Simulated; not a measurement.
F interstitial in rock-salt CaO: one set of geometries, relaxed with PBE, evaluated (PAW, plane waves to 420 eV, 500 eV under r2SCAN) with PBE, r2SCAN.

Cell and caveats: 64-site cell; 2×2×2 shifted k-points; start: void with 4Ca4O nearest; charged states image-corrected; energies good to tenths of an eV; relaxed from one start, so a lower configuration may exist; flagged in the runs: a doubtful potential alignment.

```
quantity                                                     PBE       r2SCAN
----------------------------------------------------------  ----  -----------
host gap (eV)                                               3.66         4.20
ε(0/−1) above the VBM (eV)                                  0.18  not settled
neutral formation energy against F2 molecule in a box (eV)  0.14        -0.17
largest moment on one atom at charge 0 (μB)                 0.52         0.65
```

PBE narrows the gap by 0.54 eV against r2SCAN, the highest level run.

The program is a first-principles code.
